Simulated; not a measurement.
Start from MoSi2 (space group I4/mmm, No. 139; a = 3.2169 Å, c = 7.8730 Å). Axes: x, y, z lie along a, b, c of the conventional cell.

Calculations: PBE (PAW, no SOC).

Base values:

The pressure is 0.0 GPa, the band gap is zero and the shortest interatomic distance is 2.596 Å.

Perturbation: tensor shear ε_xy = −0.96 % (engineering shear γ = -0.0192); the atoms relax in the strained cell.

Q: What does the calculation give for the energy relative to the base after the change?

A: The energy increases by 2.9 meV/atom.

Q: How does this affect the pressure?

A: The pressure (mean of the normal stresses, compression positive) is nearly the same (0.0 GPa against 0.1 GPa).

Q: What does the calculation give for the band gap after the change?

A: The band gap remains zero.

Q: Predict the new shortest interatomic distance.

A: The shortest interatomic distance remains 2.596 Å.

Without a gap, meshes like the base's 20×20×20 leave anisotropic stresses uncertain by several tenths of a GPa, and small strain energies with them. No phonon test of stability was made. The final runs are not spin-polarised.
